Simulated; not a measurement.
Base system: WS$_{2}$ in the 2H-MoS2 type structure (space group P6_3/mmc, No. 194; a = 3.115 Å, c = 11.773 Å; layered, stacked along the Cartesian z axis).

Levels (PAW): PBEsol-D3(BJ) (420 eV, no SOC); HSE06 (420 eV, without spin-orbit coupling).

Its gap is 0.65 eV with PBEsol-D3(BJ) and 1.19 eV with HSE06.

One thing is altered: hydrostatic tension (pressure −2 GPa).

With PBEsol-D3(BJ) the gap becomes 0.81 eV.

Task: If the HSE06 correction stayed the same, what would the HSE06 gap be, and what does the HSE06 run give?

Result: A rigid correction of +0.54 eV gives 1.35 eV. The HSE06 run gives 1.37 eV, so the two effects roughly add.

Single points use the geometry relaxed with PBEsol-D3(BJ). HSE06 gaps are upper bounds (no full band path). Spin-orbit coupling, missing from the scalar runs, can matter with W. Load acts through the strain it causes; cell and atoms are relaxed under it. No phonon test of stability was made.
